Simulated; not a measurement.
Start from BP in the zinc blende structure (space group F-43m, No. 216; a = 4.537 Å).

The values are results of r2SCAN (plane waves to 500 eV, PAW, spin-orbit coupling left out), not measurements.

For the base:

| Quantity | Result |
|---|---|
| Gap character | indirect, Γ → a point along ⟨100⟩, 1.15 Å⁻¹ from Γ |
| Gap between the host's bands | 1.41 eV |

It is then changed as follows: 0.0163 electrons added to each cell, a density of 7.0×10^20 cm⁻³, with a uniform compensating background at fixed cell and a 300 K Fermi–Dirac width.

**Question.** How does this affect the Fermi level from band edge?

**Answer.** The Fermi level relative to the doped band's edge (positive inside the band; to 0.05 eV) is +0.20 eV.

**Question.** What does the calculation give for the gap character after the change?

**Answer.** The gap character is still indirect, Γ → a point along ⟨100⟩, 1.15 Å⁻¹ from Γ.

**Question.** How does this affect the gap between the host's bands?

**Answer.** The gap between the host's bands is still 1.41 eV.

Carriers are added with a uniform compensating background; total energy and stress of such cells depend on the potential's zero and are not compared. Relaxations can't break the symmetry they start with, and stability was not tested.

The program is a quantum-chemistry and plane-wave code.
